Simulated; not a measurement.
Start of a relaxation of Cu-slab on La2O3(0001)-slab (a run towards one local minimum of the spacing) (layers strained to one cell):

```yaml
crystal:
  lattice:
    - [6.66917, 0.00000, 0.00000]
    - [-3.33458, 5.77567, 0.00000]
    - [0.00000, 0.00000, 36.90300]
  atoms:
    - { symbol: O, position: [0.33333, 0.33333, 0.24388] }
    - { symbol: O, position: [0.66667, 0.00000, 0.24388] }
    - { symbol: O, position: [0.00000, 0.66667, 0.24388] }
    - { symbol: La, position: [0.33333, 0.00000, 0.26213] }
    - { symbol: La, position: [0.66667, 0.66667, 0.26213] }
    - { symbol: La, position: [0.00000, 0.33333, 0.26213] }
    - { symbol: O, position: [0.00000, 0.00000, 0.30276] }
    - { symbol: O, position: [0.33333, 0.66667, 0.30276] }
    - { symbol: O, position: [0.66667, 0.33333, 0.30276] }
    - { symbol: La, position: [0.33333, 0.33333, 0.34339] }
    - { symbol: La, position: [0.66667, 0.00000, 0.34339] }
    - { symbol: La, position: [0.00000, 0.66667, 0.34339] }
    - { symbol: O, position: [0.33333, 0.00000, 0.36163] }
    - { symbol: O, position: [0.66667, 0.66667, 0.36163] }
    - { symbol: O, position: [0.00000, 0.33333, 0.36163] }
    - { symbol: O, position: [0.33333, 0.33333, 0.40972] }
    - { symbol: O, position: [0.66667, 0.00000, 0.40972] }
    - { symbol: O, position: [0.00000, 0.66667, 0.40972] }
    - { symbol: La, position: [0.33333, 0.00000, 0.42797] }
    - { symbol: La, position: [0.66667, 0.66667, 0.42797] }
    - { symbol: La, position: [0.00000, 0.33333, 0.42797] }
    - { symbol: O, position: [0.00000, 0.00000, 0.46860] }
    - { symbol: O, position: [0.33333, 0.66667, 0.46860] }
    - { symbol: O, position: [0.66667, 0.33333, 0.46860] }
    - { symbol: La, position: [0.33333, 0.33333, 0.50923] }
    - { symbol: La, position: [0.66667, 0.00000, 0.50923] }
    - { symbol: La, position: [0.00000, 0.66667, 0.50923] }
    - { symbol: O, position: [0.33333, 0.00000, 0.52747] }
    - { symbol: O, position: [0.66667, 0.66667, 0.52747] }
    - { symbol: O, position: [0.00000, 0.33333, 0.52747] }
    - { symbol: Cu, position: [0.19048, 0.23810, 0.58857] }
    - { symbol: Cu, position: [0.33333, 0.66667, 0.58857] }
    - { symbol: Cu, position: [0.47619, 0.09524, 0.58857] }
    - { symbol: Cu, position: [0.61905, 0.52381, 0.58857] }
    - { symbol: Cu, position: [0.76191, 0.95238, 0.58857] }
    - { symbol: Cu, position: [0.90476, 0.38095, 0.58857] }
    - { symbol: Cu, position: [0.04762, 0.80952, 0.58857] }
    - { symbol: Cu, position: [0.38095, 0.47619, 0.64442] }
    - { symbol: Cu, position: [0.52381, 0.90476, 0.64442] }
    - { symbol: Cu, position: [0.66667, 0.33333, 0.64442] }
    - { symbol: Cu, position: [0.80952, 0.76190, 0.64442] }
    - { symbol: Cu, position: [0.95238, 0.19048, 0.64442] }
    - { symbol: Cu, position: [0.09524, 0.61905, 0.64442] }
    - { symbol: Cu, position: [0.23810, 0.04762, 0.64442] }
    - { symbol: Cu, position: [0.42857, 0.28571, 0.70028] }
    - { symbol: Cu, position: [0.57143, 0.71429, 0.70028] }
    - { symbol: Cu, position: [0.71429, 0.14286, 0.70028] }
    - { symbol: Cu, position: [0.85714, 0.57143, 0.70028] }
    - { symbol: Cu, position: [0.00000, 0.00000, 0.70028] }
    - { symbol: Cu, position: [0.14286, 0.42857, 0.70028] }
    - { symbol: Cu, position: [0.28571, 0.85714, 0.70028] }
    - { symbol: Cu, position: [0.19048, 0.23810, 0.75613] }
    - { symbol: Cu, position: [0.33333, 0.66667, 0.75613] }
    - { symbol: Cu, position: [0.47619, 0.09524, 0.75613] }
    - { symbol: Cu, position: [0.61905, 0.52381, 0.75613] }
    - { symbol: Cu, position: [0.76191, 0.95238, 0.75613] }
    - { symbol: Cu, position: [0.90476, 0.38095, 0.75613] }
    - { symbol: Cu, position: [0.04762, 0.80952, 0.75613] }
```

These are PBE+D3(BJ) (plane waves to 420 eV, PAW) values and carry that method's errors. Spin–orbit coupling is left out. Its k-point mesh 6×6×1, Fermi–Dirac width 0.05 eV. A dipole correction is on.

Held fixed: the whole cell; x and y of atoms 45, 46, 47, 48, 49, 50, 51, 52, 53, 54, 55, 56, 57, 58 are held; free forces relaxed under 0.02 eV/Å.

What does it relax into, and how much energy is released?

The energy falls by 0.334 eV, and the end has space group P3, which the start had and the run cannot lower; the largest move of an atom within the cell is 0.176 Å (Cu35).

```yaml
crystal:
  lattice:
    - [6.66917, 0.00000, 0.00000]
    - [-3.33458, 5.77567, 0.00000]
    - [0.00000, 0.00000, 36.90300]
  atoms:
    - { symbol: O, position: [0.33316, 0.33327, 0.23977] }
    - { symbol: O, position: [0.66673, 0.99990, 0.23977] }
    - { symbol: O, position: [0.00010, 0.66684, 0.23977] }
    - { symbol: La, position: [0.33354, 0.00012, 0.25791] }
    - { symbol: La, position: [0.66658, 0.66646, 0.25791] }
    - { symbol: La, position: [0.99988, 0.33342, 0.25791] }
    - { symbol: O, position: [0.00000, 0.00000, 0.30016] }
    - { symbol: O, position: [0.33333, 0.66667, 0.30009] }
    - { symbol: O, position: [0.66667, 0.33333, 0.29997] }
    - { symbol: La, position: [0.33281, 0.33312, 0.34173] }
    - { symbol: La, position: [0.66688, 0.99968, 0.34173] }
    - { symbol: La, position: [0.00032, 0.66719, 0.34173] }
    - { symbol: O, position: [0.33426, 0.00056, 0.36054] }
    - { symbol: O, position: [0.66629, 0.66574, 0.36054] }
    - { symbol: O, position: [0.99944, 0.33371, 0.36054] }
    - { symbol: O, position: [0.33176, 0.33270, 0.40894] }
    - { symbol: O, position: [0.66730, 0.99907, 0.40894] }
    - { symbol: O, position: [0.00093, 0.66824, 0.40894] }
    - { symbol: La, position: [0.33548, 0.00129, 0.42772] }
    - { symbol: La, position: [0.66581, 0.66452, 0.42772] }
    - { symbol: La, position: [0.99871, 0.33419, 0.42772] }
    - { symbol: O, position: [0.00000, 0.00000, 0.47008] }
    - { symbol: O, position: [0.33333, 0.66667, 0.46939] }
    - { symbol: O, position: [0.66667, 0.33333, 0.46816] }
    - { symbol: La, position: [0.32909, 0.33145, 0.51093] }
    - { symbol: La, position: [0.66855, 0.99765, 0.51093] }
    - { symbol: La, position: [0.00235, 0.67091, 0.51093] }
    - { symbol: O, position: [0.34239, 0.00499, 0.52830] }
    - { symbol: O, position: [0.66260, 0.65761, 0.52830] }
    - { symbol: O, position: [0.99501, 0.33740, 0.52830] }
    - { symbol: Cu, position: [0.19270, 0.23790, 0.59333] }
    - { symbol: Cu, position: [0.33333, 0.66667, 0.59181] }
    - { symbol: Cu, position: [0.46761, 0.09030, 0.58546] }
    - { symbol: Cu, position: [0.62269, 0.53239, 0.58546] }
    - { symbol: Cu, position: [0.76210, 0.95479, 0.59333] }
    - { symbol: Cu, position: [0.90970, 0.37731, 0.58546] }
    - { symbol: Cu, position: [0.04521, 0.80730, 0.59333] }
    - { symbol: Cu, position: [0.38749, 0.47966, 0.64600] }
    - { symbol: Cu, position: [0.52034, 0.90783, 0.64600] }
    - { symbol: Cu, position: [0.66667, 0.33333, 0.64156] }
    - { symbol: Cu, position: [0.80718, 0.76007, 0.64678] }
    - { symbol: Cu, position: [0.95289, 0.19282, 0.64678] }
    - { symbol: Cu, position: [0.09217, 0.61251, 0.64600] }
    - { symbol: Cu, position: [0.23993, 0.04711, 0.64678] }
    - { symbol: Cu, position: [0.42857, 0.28571, 0.70106] }
    - { symbol: Cu, position: [0.57143, 0.71429, 0.70173] }
    - { symbol: Cu, position: [0.71429, 0.14286, 0.70106] }
    - { symbol: Cu, position: [0.85714, 0.57143, 0.70106] }
    - { symbol: Cu, position: [0.00000, 0.00000, 0.70181] }
    - { symbol: Cu, position: [0.14286, 0.42857, 0.70173] }
    - { symbol: Cu, position: [0.28571, 0.85714, 0.70173] }
    - { symbol: Cu, position: [0.19048, 0.23810, 0.75746] }
    - { symbol: Cu, position: [0.33333, 0.66667, 0.75778] }
    - { symbol: Cu, position: [0.47619, 0.09524, 0.75743] }
    - { symbol: Cu, position: [0.61905, 0.52381, 0.75743] }
    - { symbol: Cu, position: [0.76190, 0.95238, 0.75746] }
    - { symbol: Cu, position: [0.90476, 0.38095, 0.75743] }
    - { symbol: Cu, position: [0.04762, 0.80952, 0.75746] }
```
